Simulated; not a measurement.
# B, pressure series

Take B in a hypothetical prototype cell (space group Cmce, No. 64) as the base. It is not boron's ambient form, which is built from B₁₂ icosahedra.

```xyz
4
Lattice="1.4690 -2.6622 0.0000 1.4690 2.6622 0.0000 0.0000 0.0000 3.2639" Properties=species:S:1:pos:R:3 pbc="T T T"
B      1.4690     0.8303     1.9262
B      1.4690    -0.8303     1.3377
B      1.4690    -1.8319     2.9696
B      1.4690     1.8319     0.2943
```

Cell and atoms are relaxed at each pressure.

All numbers come from Kohn–Sham DFT with the PBE functional, run with PAW and 420 eV plane waves, scalar-relativistic without spin-orbit coupling.

Notes on the quantities. enthalpy: H = E + PV relative to the base's energy.

```
case         volume per atom       enthalpy
-----------  ---------------  -------------
base                 6.38 Å³              –
P = −2 GPa        (withheld)     (withheld)
P = −1 GPa           6.41 Å³  -0.04 eV/atom
P = 0.3 GPa          6.37 Å³  +0.01 eV/atom
P = 0.7 GPa          6.36 Å³  +0.03 eV/atom
P = 1.5 GPa          6.35 Å³  +0.06 eV/atom
P = 3 GPa            6.31 Å³  +0.12 eV/atom
P = 5 GPa            6.27 Å³  +0.20 eV/atom
P = 7.5 GPa          6.21 Å³  +0.29 eV/atom
P = 10 GPa           6.16 Å³  +0.39 eV/atom
```

Question: Some entries are withheld; estimate them.

Answer: 
- P = −2 GPa, volume per atom: 6.43 Å³
- P = −2 GPa, enthalpy: -0.08 eV/atom

Relaxations can't break the symmetry they start with, and stability was not tested.
